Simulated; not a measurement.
SnTe, response to strain

The reference is SnTe in the rock salt structure (space group Fm-3m, No. 225).

```xyz
2
Lattice="0.0000 3.2046 3.2046 3.2046 0.0000 3.2046 3.2046 3.2046 0.0000" Properties=species:S:1:pos:R:3 pbc="T T T"
Te     0.0000     0.0000     0.0000
Sn     3.2046     3.2046     3.2046
```

Cartesian axes are those of the cell as printed.

Strains are applied to the cell and any free atomic positions relax; under biaxial strain the out-of-plane vector relaxes too.

Computed with PBE (PAW; 420 eV plane waves; no spin-orbit coupling), earlier PAW set.

Candidates:
(a) uniaxial strain ε_zz = +2.79 %
(b) tensor shear ε_yz = +1.80 %
(c) uniaxial strain ε_zz = +2.01 %
(d) isotropic strain +5.32 %
(e) biaxial strain −4.18 %, plane normal [001], relaxed out of plane

Notes on the quantities. energy relative to the base: free energy F.

Question: Order them by energy relative to the base, highest first.

Answer: (d) isotropic strain +5.32 % (+89 meV/atom), (e) biaxial strain −4.18 %, plane normal [001], relaxed out of plane (+50 meV/atom), (a) uniaxial strain ε_zz = +2.79 % (+8.1 meV/atom), (c) uniaxial strain ε_zz = +2.01 % (+4.4 meV/atom), (b) tensor shear ε_yz = +1.80 % (+2.2 meV/atom)

No phonon test of stability was made. All final runs are without spin polarisation.
